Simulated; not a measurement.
**By hand: energy of one form of Al over another**

Subject: the energy of one form of Al over another. The value is E(A) − E(B), in meV per atom.

A: Al (P6/mmm), 2 atoms in the cell; this is a structure built by hand that this text hasn't matched to a measured one.
```
Al
1.0
    0.00000     0.00000     2.72250
    4.49270     0.00000     0.00000
   -2.24635     3.89080     0.00000
Al
2
Cartesian
  0.00000   2.59386   1.36125
  2.24635   1.29693   1.36125
```

B: Al (fcc, Fm-3m), 1 atom in the cell. Conventional cell: a = 3.9830 Å, b = 3.9830 Å, c = 3.9830 Å, α = 90.00°, β = 90.00°, γ = 90.00°.

Setting: static, neutral cells (PAW) whose structures rest at the PBE+D3(BJ) level. The program runs with its PAW set soft_1. Other levels take these structures. The lattices are those relaxed with PBE+D3(BJ), so at other levels the solids can be strained, which adds to the spread. No phonons were computed, so the higher form may be unstable once its symmetry is let go.

Total energies of the cells in eV, at zero smearing width. They compare only within one column; the weights balance every element.

```
cell            atoms  weight   PBE+D3(BJ)         RPBE
--------------  -----  ------  -----------  -----------
A: Al (P6/mmm)      2      +1  -1074.45987  -1079.90150
B: Al (fcc)         1      −2   -537.84889   -540.42930
```

PBE+D3(BJ): (-1074.45987) − 2 × (-537.84889) = 1.238 eV; dividing by 2 atoms gives 619 meV/atom.

RPBE: (-1079.90150) − 2 × (-540.42930) = 0.957 eV; dividing by 2 atoms gives 479 meV/atom.

What follows from the PBE+D3(BJ) value: Against the thermal energy at 300 K, k_BT = 25.9 meV, the difference of 619.0 meV per atom is 24 k_BT. To turn the order at 1000 K, where k_BT = 86.2 meV, the higher one would need 7.2 k_B per atom more entropy.
